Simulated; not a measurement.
**Variants of one calculation on CaSi2 (P-3m1, 3 atoms in the cell)**

CaSi2 is modelled in the trigonal space group P-3m1 (No. 164), Pearson symbol hP3. Conventional cell: a = 3.8500 Å, b = 3.8500 Å, c = 5.2000 Å, α = 90.00°, β = 90.00°, γ = 120.00°. Ca on 1a sees 6 Si at 3.044 Å and 6 Si at 3.831 Å. Si on 2d has 3 Si at 2.454 Å and 3 Ca at 3.044 Å and 3 Ca at 3.831 Å. (Neighbours: up to the widest gap in distance over summed covalent radii, below 1.35, at either atom; cation-cation and far metal-metal contacts left out.)

Base run A: PBEsol, default PAW files made with PBE, self-consistent single point.

Its settings: kpoints.mp_grid.grid = 7 7 5; hamiltonian.xc = pbesol; hamiltonian.pseudopotentials = {kind: paw} (the program's default PAW files); scf.occupations.method = fermi_dirac; scf.occupations.width = 0.136 eV.

The starting cell comes from a database of published, mostly measured structures (it also holds non-ambient and calculated ones), without a prior relaxation at this level. In the base run, with a pressure of about -3 GPa the cell is away from its equilibrium volume at this level. The program's pressure includes its estimate of the finite-basis (Pulay) stress.

ΔF is the free energy per atom less that of run A. A dash stands where there is no value to compare (another energy zero, no result, no spin, no clean gap, or a mesh too coarse for one). Total energies depend on the potentials, the functional and any Hubbard or dispersion term, so they are compared only between runs that share all of them.

Run A gave: pressure (GPa) -3.04; largest force (eV/Å) 0.891; k-points 32.

Runs:
- B: hamiltonian.xc: pbesol → r2scan [r2SCAN]
- C: kpoints.mp_grid.grid: 7 7 5 → 3 3 2
- D: scf.occupations.method: fermi_dirac → tetrahedron; scf.occupations.width: 0.136 eV → default
- E: crystal.symmetry.detect: default → false
- F: scf.mixing.algorithm: default (the program chose MSR1) → anderson; scf.mixing.beta: default → 0.05
- G: scf.mixing.preconditioner: default (the program chose none) → resta; scf.mixing.eps_inf: default → 10
- H: scf.mixing.algorithm: default (the program chose MSR1) → broyden; scf.mixing.ndim: default → 1

What does run B change against A?

The pressure goes from -3.04 to -1.70 GPa and the largest force goes from 0.891 to 1.018 eV/Å.

What does run D change against A?

The free energy goes up by 4.2 meV/atom (run A's holds a smearing entropy term, -TS, of -9.0 meV/atom, and run D's holds none), the pressure stays near -2.95 GPa while the zz stress (positive for compression) goes from -6.00 to -5.40 GPa and the largest force goes from 0.891 to 0.797 eV/Å.

| run | ΔF (meV/atom) | pressure (GPa) | largest force (eV/Å) | k-points |
|---|---|---|---|---|
| A | 0.00 | -3.04 | 0.891 | 32 |
| B | – | -1.70 | 1.018 | 32 |
| C | 105.7 | -2.42 | 1.012 | 6 |
| D | 4.2 | -2.95 | 0.797 | 32 |
| E | 0.00 | -3.04 | 0.891 | 123 |
| F | 0.00 | -3.04 | 0.891 | 32 |
| G | 0.00 | -3.04 | 0.891 | 32 |
| H | 0.00 | -3.04 | 0.891 | 32 |

Keys are those of the program.
